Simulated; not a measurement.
The reference is BeSe in the zinc blende structure (space group F-43m, No. 216; a = 5.129 Å).

It is then changed as follows: every lattice vector is shortened by 1.23 %, atoms relaxed at fixed cell.

Levels (PAW): PBEsol (420 eV, no spin-orbit coupling); r2SCAN (500 eV, scalar-relativistic without spin-orbit coupling).

The geometry is relaxed with PBEsol.

- PBEsol lowest conduction level above the VBM at special points: X 2.38 eV; U 3.59 eV; K 3.59 eV; L 4.43 eV
- PBEsol hole mass: 0.24, 0.44, 0.44 mₑ (at Γ)
- PBEsol pressure: 3.17 GPa

Task: How does going to r2SCAN change the lowest conduction level above the VBM at special points, hole mass and pressure?

Result: The lowest conduction level above the VBM at special points becomes X 3.00 eV; U 4.20 eV; K 4.20 eV; L 5.11 eV (PBEsol: X 2.38 eV; U 3.59 eV; K 3.59 eV; L 4.43 eV); the hole mass (degenerate bands, along [100]) goes from 0.24, 0.44, 0.44 mₑ (at Γ) to 0.26, 0.45, 0.45 mₑ (at Γ); the pressure rises by 1.846 GPa to 5.01 GPa.

Single points use the geometry relaxed with PBEsol. Their cutoffs differ, which shifts pressures a little. The levels and masses belong to the bands next to the band gap. The cells carry an imposed strain or load. Effective masses come from finite differences of ±0.01 Å⁻¹. Stability against distortions was not tested.
